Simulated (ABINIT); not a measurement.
# Convergence series on NaF (Fm-3m, 2 atoms in the cell)

```xyz
2
Lattice="0.0000 2.2580 2.2580 2.2580 0.0000 2.2580 2.2580 2.2580 0.0000" Properties=species:S:1:pos:R:3 pbc="T T T"
Na     0.0000     0.0000     0.0000
F      2.2580     2.2580     2.2580
```

Method: PBE, norm-conserving pseudopotentials (PseudoDojo nc-sr-05 PBE standard) (plane waves; ABINIT 10.0.3).

The starting cell comes from a database of computed structures (which also holds hypothetical and non-ambient phases and stackings), without a prior relaxation at this level. Its lattice was rescaled by a random factor within 2.5 % of one. In the base run, with a pressure of about 7 GPa the cell is away from its equilibrium volume at this level.

Held fixed: pseudos = [Na.upf, F.upf]; ecut = 1197 eV; ixc = 11; occopt = 1; nshiftk = 1; shiftk = 0 0 0; potentials = PseudoDojo nc-sr-05 PBE standard; nband = 10; kptopt = 1; nstep = 60; toldfe = 1e-09 Ha.

ΔF is the free energy per atom less that of the last row (31 31 31).

The series runs over ngkpt = 1 1 1; 2 2 2; 3 3 3; 7 7 7; 9 9 9; 10 10 10; 12 12 12; 14 14 14; 17 17 17; 20 20 20; 25 25 25; 31 31 31.

From which setting on does the gap on the mesh stay within 0.01 eV of the last one?

From ngkpt = 3 3 3 on; the one before it is off by 0.097 eV.

From which setting on does the energy stay within 0.5 meV/atom of the last one?

From ngkpt = 7 7 7 on; the one before it is off by 3.2 meV/atom.

| ngkpt | ΔF (meV/atom) | pressure (GPa) | gap on the mesh (eV) | k-points | plane waves |
|---|---|---|---|---|---|
| 1 1 1 | 2230.8 | 46.56 | – | 1 | 1055 |
| 2 2 2 | 69.6 | 8.42 | 6.686 | 3 | 1100 |
| 3 3 3 | 3.2 | 7.09 | 6.776 | 4 | 2185 |
| 7 7 7 | 0.00 | 7.02 | 6.783 | 20 | 2186 |
| 9 9 9 | 0.00 | 7.02 | 6.783 | 35 | 2185 |
| 10 10 10 | 0.00 | 7.02 | 6.783 | 47 | 2190 |
| 12 12 12 | 0.00 | 7.02 | 6.783 | 72 | 2185 |
| 14 14 14 | 0.00 | 7.02 | 6.783 | 104 | 2186 |
| 17 17 17 | 0.00 | 7.02 | 6.783 | 165 | 2186 |
| 20 20 20 | 0.00 | 7.02 | 6.783 | 256 | 2190 |
| 25 25 25 | 0.00 | 7.02 | 6.783 | 455 | 2187 |
| 31 31 31 | 0.00 | 7.02 | 6.783 | 816 | 2192 |

Gaps are taken between levels on the mesh. The plane waves are those stored: on 1 1 1 and 2 2 2 every k-point is its own time-reversed partner, so ABINIT keeps only about half of them. The basis itself is set by the same cutoff in all rows.
